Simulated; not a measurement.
**PbTiO3: uniaxial strain ε_xx = −2.48 %**

Take PbTiO$_{3}$ in the cubic perovskite structure (space group Pm-3m, No. 221; a = 3.9192 Å) as the base. Axes: x, y, z lie along the cube axes.

Modification: the cell is compressed by 2.48 % along x with no lateral relaxation; the atoms relax in the strained cell.

Level of theory: DFT with PBEsol, PAW potentials and a 420 eV plane-wave cutoff, scalar-relativistic without spin-orbit coupling. k-mesh 9×9×9 (Γ-centred); smearing 0.05 eV (Fermi–Dirac).

The volume per atom decreases by 0.30 Å³ to 11.74 Å³ and the space group goes from Pm-3m (No. 221) to P4/mmm (No. 123). The shortest interatomic distance drops by 0.049 Å to 1.911 Å and the energy rises by 8.1 meV/atom. The pressure (mean of the normal stresses, compression positive) goes up by 5.24 GPa (0.01 GPa → 5.25 GPa) and the band gap falls by 0.15 eV, from 1.57 eV to 1.42 eV. The gap character comes out as indirect, Z → Γ and the hole mass goes from 0.22 mₑ along k, 0.74 mₑ across (at X) to 0.20 mₑ along k, 0.67 mₑ across (at X). The valley order (the lowest conduction-band minima on the path, energy above the VBM, named in the base's zone) changes from Γ 1.57 eV; a point along ⟨100⟩, about 0.1 Å⁻¹ from Γ 1.57 eV; X along ⟨100⟩ 1.57 eV; a point along ⟨111⟩, about 0.7 Å⁻¹ from Γ 2.60 eV to Γ 1.42 eV; X along [001] 1.44 eV; a point along [001], about 0.7 Å⁻¹ from Γ 1.44 eV; a point along [001], about 0.6 Å⁻¹ from Γ 1.44 eV and the stress (xx, yy, zz, yz, xz, xy; compression positive) is (9.04, 3.35, 3.35, 0.00, 0.00, 0.00) GPa.

With Pb present, leaving out spin-orbit coupling can change the band edges. Effective masses come from finite differences of ±0.01 Å⁻¹. Along k means along the line from Γ to the band edge. Stability against distortions was not tested. All final runs are without spin polarisation. Many cubic perovskites are stable only at high temperature; tilts and polar distortions were not tested. This is not the structure that PbTiO3 has at room temperature and ambient pressure. Labels are those of the standard path for the cell's own space group.
